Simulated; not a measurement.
## Effect of uniaxial strain ε_xx = +2.00 % on Zr

The parent structure is Zr in the hcp (Mg type) structure (space group P6_3/mmc, No. 194; a = 3.230 Å, c = 5.179 Å; relaxed with 0.1 eV smearing). Axes: x lies along a and z along c of the hexagonal cell.

Perturbation: uniaxial strain ε_xx = +2.00 %, all other strain components held at zero; the atoms relax in the strained cell.

Method: Kohn–Sham DFT with the PBE functional, run with PAW and 420 eV plane waves, no SOC. Settings: 21×21×11 k-points, 0.1 eV Fermi–Dirac smearing.

The volume per atom rises by 0.47 Å³ to 23.87 Å³ and the space group becomes Cmcm (No. 63) (base: P6_3/mmc (No. 194)). The shortest interatomic distance rises by 0.0103 bohr to 6.041 bohr and the energy grows by 3.8 meV/atom. The pressure (mean of the normal stresses, compression positive) goes from zero to -1.8 GPa and the band gap stays zero. The largest internal atomic displacement comes out as 0.019 Å and the stress (xx, yy, zz, yz, xz, xy; compression positive) comes out as (-2.6, -1.4, -1.3, 0.0, 0.0, 0.0) GPa.

Final structure:

```yaml
crystal:
  lattice:
    - [3.29502, 0.00000, 0.00000]
    - [-1.64751, 2.79762, 0.00000]
    - [0.00000, 0.00000, 5.17879]
  atoms:
    - { symbol: Zr, position: [0.67013, 0.34025, 0.75000] }
    - { symbol: Zr, position: [0.32987, 0.65975, 0.25000] }
```

No phonon test of stability was made. The final runs are not spin-polarised.
